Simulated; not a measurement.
# Band gap (eV)

Cell A: SrO (rock salt, Fm-3m), 2 atoms in the cell, k-point mesh 12×12×12 on the run's own vectors. Conventional cell: a = 5.195 Å, b = 5.195 Å, c = 5.195 Å, α = 90.00°, β = 90.00°, γ = 90.00°.

Cell B: TiO2 (rutile, P4₂/mnm), 6 atoms in the cell; spin state with PBE: run without spin, k-point mesh 12×8×8 on the run's own vectors. Conventional cell: a = 4.6433 Å, b = 4.6433 Å, c = 2.9639 Å, α = 90.00°, β = 90.00°, γ = 90.00°.

Cell C: SrTiO3 (cubic perovskite, Pm-3m), 5 atoms in the cell; spin state with PBE: run without spin, k-point mesh 10×10×10 on the run's own vectors. Conventional cell: a = b = c = 3.9364 Å, α = β = γ = 90.00°.

Plane-wave PAW calculations with the program, its default PAW set, cutoff 420 eV, 500 eV for r2SCAN. The structures are at rest with PBE; other levels are single points on them. Neutral cells; Fermi-Dirac smearing of at most 0.05 eV in the solids, energies taken to zero width. The lattices are those relaxed with PBE, so at other levels the solids can be strained, which adds to the spread. Cells are local rest points, mostly with their start's symmetry. The runs are scalar-relativistic, without spin-orbit coupling. A dispersion term ran beside these levels; it doesn't touch the electrons. Gaps are highest filled to lowest empty Kohn-Sham level on the run's k-point mesh, states of defects and surfaces included; edges off the mesh make the true gap smaller, and under 0.08 eV counts as none.

```json
[
 {"cell": "A", "PBE": "3.33 (indirect)", "r2SCAN": "(withheld)"},
 {"cell": "B", "PBE": "1.86 (direct)", "r2SCAN": "2.19 (direct)"},
 {"cell": "C", "PBE": "1.84 (indirect)", "r2SCAN": "2.21 (indirect)"}
]
```

### Question
What belongs in the gaps?

### Answer

- A, r2SCAN: 3.81 (indirect)
